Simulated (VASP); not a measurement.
**Sr: transverse stress against strain**

Sr (fcc, Fm-3m, 54.500 Å³/atom and stress up to 0.01 GPa in the relaxed cell, cube axes along x, y and z) under a strain ε along a cube axis (axis z), the other axes held. PBE in VASP (plane waves, PAW), 480 eV, 12×12×12 Γ-centred mesh, Gaussian smearing 0.05 eV. Stress is positive for a compressed cell.

Here s stands for strain and y for stress xx.

| strain (%) | stress xx (GPa) |
|---|---|
| -1.50 | 0.17 |
| -1.00 | 0.11 |
| -0.50 | 0.05 |
| 0.00 | 0.00 |
| 0.50 | -0.06 |
| 1.00 | -0.11 |
| 1.50 | -0.16 |
| 3.00 | ? |

Fit y of the 7 rows that show it with a straight line. Means: s 0, y 0.000. About the means, the sum of products is -0.77000 and the sum of squares of s is 7.0000; the slope is their ratio. Least squares gives y = 0.000 - 0.1100·s. Residuals (row less fit): 0.005, 0.000, -0.005, 0.000, -0.005, 0.000, 0.005; standard error 0.004 (degrees of freedom: 5). The slope gives the elastic constant C12 = about 11 GPa.

Question: What does the fit predict for y at s = 3.00, and how far is the calculated value from it?

Answer: y = 0.000 - 0.1100 × 3.0 = -0.330 GPa. The calculation gives -0.29 GPa, 0.040 GPa above the prediction (8.7 % of the range of y in the table). The row lies outside the fitted rows, so this is an extrapolation. The scatter of the fitted rows lies at the last printed digit.

A polynomial of degree 2 through the 12 other runs of the series gives -0.29 there, so most of the miss is curvature that the fit leaves out. In a metal these values are sensitive to mesh and smearing; energies are taken to zero smearing, stresses follow the free energy. Rows are the converged runs of the series near zero and its far end, less any whose ions stayed unrelaxed beside relaxed ones; series whose fitted rows scatter by over a few per cent of the range, as at a crossing or softening among them, aren't shown in this form. Most that stay on the fit to the last digits aren't either.
